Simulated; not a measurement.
Start of a relaxation of rock-salt NbC (0 0 1) on rock-salt MgO (0 0 1) (film strained to the substrate, faces as cut), prepared with a machine-learned potential:

```yaml
crystal:
  lattice:
    - [3.00777, 0.00000, -0.07606]
    - [0.00000, 3.00777, -0.01850]
    - [-1.79074, -0.94325, 32.89677]
  atoms:
    - { symbol: Mg, position: [0.95321, 0.96421, 0.10623] }
    - { symbol: Mg, position: [0.40066, 0.44034, 0.03972] }
    - { symbol: Mg, position: [0.04720, 0.00825, 0.23575] }
    - { symbol: Mg, position: [0.50061, 0.48619, 0.17087] }
    - { symbol: Mg, position: [0.14870, 0.05559, 0.36567] }
    - { symbol: Mg, position: [0.59595, 0.53115, 0.30069] }
    - { symbol: Mg, position: [0.26826, 0.10898, 0.49563] }
    - { symbol: Mg, position: [0.70694, 0.58193, 0.43077] }
    - { symbol: O, position: [0.45291, 0.46408, 0.10613] }
    - { symbol: O, position: [0.90237, 0.94083, 0.04157] }
    - { symbol: O, position: [0.54677, 0.50814, 0.23509] }
    - { symbol: O, position: [0.00036, 0.98606, 0.17064] }
    - { symbol: O, position: [0.64813, 0.55532, 0.36463] }
    - { symbol: O, position: [0.09542, 0.03097, 0.29982] }
    - { symbol: O, position: [0.76779, 0.60708, 0.49512] }
    - { symbol: O, position: [0.20591, 0.08131, 0.42944] }
    - { symbol: C, position: [0.10937, 0.30091, 0.67980] }
    - { symbol: C, position: [0.54433, 0.77370, 0.60533] }
    - { symbol: C, position: [0.22417, 0.35151, 0.82438] }
    - { symbol: C, position: [0.66760, 0.82674, 0.75235] }
    - { symbol: C, position: [0.34210, 0.40818, 0.96968] }
    - { symbol: C, position: [0.78081, 0.88150, 0.89654] }
    - { symbol: Nb, position: [0.61065, 0.80150, 0.68057] }
    - { symbol: Nb, position: [0.05092, 0.27616, 0.61198] }
    - { symbol: Nb, position: [0.72409, 0.85122, 0.82408] }
    - { symbol: Nb, position: [0.16815, 0.32662, 0.75210] }
    - { symbol: Nb, position: [0.83846, 0.90710, 0.96631] }
    - { symbol: Nb, position: [0.28045, 0.38116, 0.89600] }
```

Computed with PBE (plane waves to 420 eV, PAW). No spin–orbit coupling; the runs are not spin-polarised. Its k-point mesh 10×10×1, Fermi–Dirac width 0.05 eV.

Held fixed: cell quantities a, b, gamma; free forces relaxed under 0.04 eV/Å.

Problem. What does it relax into, and how much energy is released?

Solution. The energy falls by 1.055 eV, and the end has space group Pm.

```yaml
crystal:
  lattice:
    - [3.00725, 0.00005, -0.09414]
    - [0.00151, 3.00762, 0.03481]
    - [-2.03358, -0.37207, 31.09945]
  atoms:
    - { symbol: Mg, position: [0.95638, 0.94422, 0.10513] }
    - { symbol: Mg, position: [0.38752, 0.44422, 0.03627] }
    - { symbol: Mg, position: [0.09364, 0.94424, 0.24237] }
    - { symbol: Mg, position: [0.52501, 0.44423, 0.17375] }
    - { symbol: Mg, position: [0.23089, 0.94421, 0.37960] }
    - { symbol: Mg, position: [0.66226, 0.44423, 0.31098] }
    - { symbol: Mg, position: [0.36837, 0.94414, 0.51709] }
    - { symbol: Mg, position: [0.79952, 0.44418, 0.44823] }
    - { symbol: O, position: [0.45633, 0.44421, 0.10508] }
    - { symbol: O, position: [0.88763, 0.94424, 0.03639] }
    - { symbol: O, position: [0.59360, 0.44422, 0.24233] }
    - { symbol: O, position: [0.02498, 0.94421, 0.17372] }
    - { symbol: O, position: [0.73086, 0.44420, 0.37958] }
    - { symbol: O, position: [0.16222, 0.94421, 0.31095] }
    - { symbol: O, position: [0.86821, 0.44413, 0.51690] }
    - { symbol: O, position: [0.29950, 0.94417, 0.44821] }
    - { symbol: C, position: [0.01729, 0.44406, 0.66602] }
    - { symbol: C, position: [0.44245, 0.94388, 0.59116] }
    - { symbol: C, position: [0.16334, 0.44418, 0.81212] }
    - { symbol: C, position: [0.59260, 0.94408, 0.74128] }
    - { symbol: C, position: [0.31336, 0.44430, 0.96217] }
    - { symbol: C, position: [0.73859, 0.94424, 0.88736] }
    - { symbol: Nb, position: [0.51810, 0.94405, 0.66681] }
    - { symbol: Nb, position: [0.94772, 0.44390, 0.59643] }
    - { symbol: Nb, position: [0.66645, 0.94419, 0.81523] }
    - { symbol: Nb, position: [0.08949, 0.44408, 0.73816] }
    - { symbol: Nb, position: [0.80817, 0.94427, 0.95698] }
    - { symbol: Nb, position: [0.23781, 0.44424, 0.88658] }
```
